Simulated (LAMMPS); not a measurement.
LAMMPS input (classical MD, pair style eam/alloy, file CuNi.eam.alloy):

```
units metal
atom_style atomic
atom_modify map array
boundary p p p
read_data cell.data
replicate 8 8 8
pair_style eam/alloy
pair_coeff * * CuNi.eam.alloy Ni Cu
mass 1 58.6934
mass 2 63.5460
neighbor 1.5 bin
neigh_modify every 1 delay 0 check yes one 6000 page 200000
timestep 0.002
compute xu all property/atom xu yu zu
thermo_style custom step temp pe etotal enthalpy press vol lx ly lz
thermo_modify norm no flush no
thermo 1000
fix br all box/relax aniso 0 vmax 0.001
min_style cg
minimize 0 0.0001 3000 15000
unfix br
velocity all create 679 4922119 dist gaussian mom yes
fix md0 all npt temp 679 2172.8 0.1 iso 30000 30000 1.0 drag 2.0
run 1500
unfix md0
fix md0 all npt temp 2172.8 2172.8 0.1 iso 30000 30000 1.0 drag 2.0
run 1000
unfix md0
fix md0 all npt temp 2172.8 2172.8 0.1 iso 30000 30000 1.0
run 3000
unfix md0
fix md0 all nvt temp 2040 2040 0.1
run 1500
unfix md0
fix md0 all npt temp 2040 2040 0.1 iso 0 0 1.0
run 10000
unfix md0
fix md0 all npt temp 2040 300 0.1 iso 0 0 1.0
run 8701
unfix md0
fix md0 all npt temp 300 300 0.1 iso 0 0 1.0
run 5000
unfix md0
fix md0 all npt temp 300 300 0.1 iso 0 0 1.0
run 10000
unfix md0
fix md0 all nvt temp 300 300 1.0
run 5000
unfix md0
fix md0 all nve
run 1666
unfix md0
compute vor all voronoi/atom edge_histo 6 edge_threshold 0.1 face_threshold 0.1 neighbors no
compute vs all reduce sum c_vor[1]
thermo_style custom step pe c_vs
run 0
thermo_style custom step temp pe etotal enthalpy press vol lx ly lz
fix br all box/relax iso 0 vmax 0.001
min_style cg
minimize 0 0.0001 5000 25000
unfix br
```

cell.data:

```
Cu4

4 atoms
2 atom types

0 3.610000 xlo xhi
0 3.610000 ylo yhi
0 3.610000 zlo zhi

Masses

1 58.6934 # Ni
2 63.5460 # Cu

Atoms # atomic

1 2 0.000000 0.000000 0.000000
2 2 0.000000 1.805000 1.805000
3 2 1.805000 0.000000 1.805000
4 2 1.805000 1.805000 0.000000
```

**Question.** Estimate the state found, the enthalpy per atom, the first peak of g(r), the coordination number for this model at 300 K after the quench, before the final minimisation.

**Answer.** state found: mostly disordered, with about 22% of the atoms in solid-like (crystal-like) surroundings; enthalpy per atom: -3.383 eV (one sample); first peak of g(r): 2.52 Å, height 4.6; coordination number: 12.9 (counted to 3.34 Å).

Caution: the cell keeps the atom count and shape of the starting crystal, which eases freezing.
